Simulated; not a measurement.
For GeS (model structure, started from the PtS type, P4₂/mmc, No. 131, 4 atoms in the cell), PBEsol (plane waves, PAW) gives:

equilibrium lattice constant a: 3.392 Å
c axis length: 7.207 Å
enthalpy of formation: 0.039 eV/atom

What does PBE-D3(BJ) (PAW) give for the same quantities?


- lattice constant a: 3.409 Å (grows by 0.5 %)
- lattice parameter c: 7.246 Å (goes up by 0.5 %)
- formation enthalpy: 0.035 eV/atom (drops by 0.004 eV/atom)

Changes are worked out from the printed values.

Unless a cell is named, each level is at its own relaxed cell (PBEsol 20.72, PBE-D3(BJ) 21.06 Å³/atom).

The program's density-functional and Hartree–Fock values are scalar-relativistic unless marked +SOC, with PAW data made under PBE.

A model structure was made by putting elements into a prototype or built by hand; it is no filed structure, need not be a known phase, and can be a saddle point held by its symmetry.
